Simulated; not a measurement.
**Response to strain in SnS2**

The reference is SnS2 (space group Fd-3m, No. 227; a cell from a computed database, its experimental status unchecked).

```yaml
crystal:
  lattice:
    - [0.00000, 5.17899, 5.17899]
    - [5.17899, 0.00000, 5.17899]
    - [5.17899, 5.17899, 0.00000]
  atoms:
    - { symbol: Sn, position: [0.12500, 0.62500, 0.62500] }
    - { symbol: Sn, position: [0.62500, 0.62500, 0.12500] }
    - { symbol: Sn, position: [0.62500, 0.12500, 0.62500] }
    - { symbol: Sn, position: [0.62500, 0.62500, 0.62500] }
    - { symbol: S, position: [0.87004, 0.37665, 0.37665] }
    - { symbol: S, position: [0.87335, 0.87335, 0.37996] }
    - { symbol: S, position: [0.37665, 0.87004, 0.37665] }
    - { symbol: S, position: [0.87335, 0.87335, 0.87335] }
    - { symbol: S, position: [0.37665, 0.37665, 0.37665] }
    - { symbol: S, position: [0.87335, 0.37996, 0.87335] }
    - { symbol: S, position: [0.37665, 0.37665, 0.87004] }
    - { symbol: S, position: [0.37996, 0.87335, 0.87335] }
```

Cartesian axes are those of the cell as printed.

Strains are applied to the cell and any free atomic positions relax; under biaxial strain the out-of-plane vector relaxes too; under stress the whole cell relaxes.

Computed with Kohn–Sham DFT with the PBEsol functional, run with PAW and 420 eV plane waves, no spin-orbit coupling.

Notes on the quantities. pressure: mean of the normal stresses, compression positive.

```csv
change,gap character,pressure,band gap,smallest direct gap,volume per atom
base,–,0.01 GPa,1.06 eV,1.16 eV,23.15 Å³
"biaxial strain −2.33 %, plane normal [001], relaxed out of plane","indirect, S₀ → Γ",1.26 GPa,0.88 eV,0.98 eV,22.52 Å³
"biaxial strain −0.94 %, plane normal [110], relaxed out of plane","indirect, Γ–Y₀ (80 % along) → Γ",0.59 GPa,0.96 eV,1.08 eV,22.83 Å³
uniaxial strain ε_xx = +0.71 %,"indirect, S₀–Γ (20 % along) → Γ",-0.28 GPa,1.06 eV,1.15 eV,23.32 Å³
uniaxial strain ε_zz = +0.13 %,"indirect, S₀–Γ (20 % along) → Γ",-0.05 GPa,1.06 eV,1.16 eV,23.18 Å³
"uniaxial stress, 3 GPa tension along x","indirect, k = (0, 0.400, -0.400) in the run's primitive reciprocal basis → Γ",–,0.93 eV,0.99 eV,23.82 Å³
tensor shear ε_xz = −1.07 %,"indirect, Γ–Y₀ (80 % along) → Γ",0.02 GPa,0.98 eV,1.09 eV,23.15 Å³
tensor shear ε_xy = +1.72 %,"indirect, Γ–Y₀ (80 % along) → Γ",0.05 GPa,0.92 eV,1.03 eV,23.14 Å³
tensor shear ε_yz = −1.60 %,"indirect, Γ–Y₀ (80 % along) → Γ",0.04 GPa,0.93 eV,1.04 eV,23.15 Å³
```

Beyond what the load breaks, stability against distortions was not tested. Labels are those of the standard path for the cell's own space group.
